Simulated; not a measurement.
The parent structure is WO3 (space group P4/nmm, No. 129; a = 5.3145 Å, c = 3.9332 Å). Axes: x, y, z lie along a, b, c of the conventional cell.

Calculations: PBEsol/PAW, scalar-relativistic without spin-orbit coupling.

Strains are applied to the cell and any free atomic positions relax; under stress the whole cell relaxes.

One change was made to it. Results:

```json
[
 {"quantity": "energy relative to the base (free energy F)", "base": "0 meV/atom", "after": "+0.1 meV/atom"},
 {"quantity": "band gap", "base": "0.57 eV", "after": "0.57 eV"}
]
```

Which change produced these results?
(A) isotropic strain −2.67 %
(B) uniaxial strain ε_yy = −1.82 %
(C) isotropic strain −0.70 %
(D) uniaxial stress, 0.5 GPa tension along x

D, uniaxial stress, 0.5 GPa tension along x. For comparison, the energy relative to the base in the other runs: isotropic strain −2.67 % gives +57 meV/atom; uniaxial strain ε_yy = −1.82 % gives +5.0 meV/atom; isotropic strain −0.70 % gives +3.7 meV/atom.

Spin-orbit coupling, missing from the scalar runs, can matter with W. Stability under load was not tested beyond the relaxation.
